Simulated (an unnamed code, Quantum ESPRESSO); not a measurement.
## LiF (Fm-3m, 2 atoms in the cell) computed with different codes at matched settings

Zone-centre phonon calculation.

```
LiF
1.0
    0.00000     2.01803     2.01803
    2.01803     0.00000     2.01803
    2.01803     2.01803     0.00000
Li F
1 1
Cartesian
  0.00000   0.00000   0.00000
  2.01803   2.01803   2.01803
```

Shared settings, as the unnamed code writes them: kpoints.mp_grid.grid = 9 9 9; scf.occupations.method = fixed. Potentials and cutoffs stand in the table.

```tsv
code	model	highest zone-centre frequency, without LO-TO term (cm⁻¹)	mean ε∞ at this mesh	cutoff
unnamed code	PBE, PAW files	285	2.06	420 eV
Quantum ESPRESSO	PBE, SSSP 1.1.2 efficiency (PBE) pseudopotentials	287	2.05	40 Ry
```

The spread over the programs that give each value: highest zone-centre frequency, without LO-TO term within 2.0 cm⁻¹; mean ε∞ at this mesh within 0.01 .

The starting cell comes from a database of computed structures (which also holds hypothetical and non-ambient phases and stackings), without a prior relaxation at this level. Its lattice was rescaled by a random factor within 2.5 % of one.

Keys are those of the unnamed code.
